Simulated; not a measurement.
Here is the system:

```yaml
crystal:
  lattice:
    - [0.00000, 3.30333, 3.25378]
    - [3.30333, 0.00000, 3.25378]
    - [3.30333, 3.30333, 0.00000]
  atoms:
    - { symbol: Sr, position: [0.00000, 0.00000, 0.00000] }
    - { symbol: Te, position: [0.50000, 0.50000, 0.50000] }
```

No spin polarisation.

Computed with an electronic-structure code, PBEsol, PAW, cutoff 420 eV, no SOC. Γ-centred 9×9×9 mesh, Fermi–Dirac width 0.05 eV.

What band gap does the calculation give?

1.51 eV.

Predict the valence-band top at Γ (three highest levels, from the VBM).

0.00, -0.02, -0.02 eV.

With Te present, leaving out spin-orbit coupling can change the band edges. The cells carry an imposed strain or load. Whether these cells are dynamically stable was not tested. The cell was made from SrTe in the rock salt structure (space group Fm-3m, No. 225) by this change: uniaxial strain ε_zz = −1.50 %.
